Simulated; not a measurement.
The parent structure is NbN in the rock salt structure (space group Fm-3m, No. 225; relaxed with 0.1 eV smearing).

```xyz
2
Lattice="0.0000 2.2059 2.2059 2.2059 0.0000 2.2059 2.2059 2.2059 0.0000" Properties=species:S:1:pos:R:3 pbc="T T T"
N      0.0000     0.0000     0.0000
Nb     2.2059     2.2059     2.2059
```

Cartesian axes are those of the cell as printed.

All numbers come from r2SCAN, scalar-relativistic without spin-orbit coupling.

Perturbation: every lattice vector is shortened by 2.43 %; the atoms relax in the strained cell.

### Question
Predict the stress tensor and what it implies for the stiffness.

### Answer
Stress of the strained cell less that of the base (GPa, compression positive):
```
   27.9     0.0     0.0
    0.0    27.9     0.0
    0.0     0.0    27.9
```

With P the pressure (compression positive), B = −ΔP/(ΔV/V₀) with ΔV/V₀ = -0.0711 gives secant stiffness values (nonlinear terms included at this strain): B ≈ 390 GPa.

As a check, the harmonic strain energy ½ V₀ σ:ε is 68 meV/atom; the computed energy rise is 62 meV/atom.

Each relaxation kept the symmetry of its starting cell; stability was not tested.
